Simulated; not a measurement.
# Response to strain in BaHfO3

Base system: BaHfO3 in the cubic perovskite structure (space group Pm-3m, No. 221; a = 4.158 Å). Axes: x, y, z lie along the cube axes.

Strains are applied to the cell and any free atomic positions relax; under biaxial strain the out-of-plane vector relaxes too.

Method: Kohn–Sham DFT with the PBEsol functional, run with PAW and 420 eV plane waves, no spin-orbit coupling.

```csv
"biaxial strain, plane normal [111], relaxed out of plane (%)",out-of-plane strain (%)
0,0.00
0.5,-0.36
1,?
1.5,-1.06
2,-1.39
2.5,-1.72
```

Fit ε⊥ = −νε + γε² (strains in %) to the rows shown and predict the withheld row.

Least squares on the printed values gives ν = 0.73 (the biaxial Poisson response) and γ = 0.017 (largest residual 0.00 %); this predicts -0.71 %, and the run gives -0.72 %, in agreement.

No phonon test of stability was made.
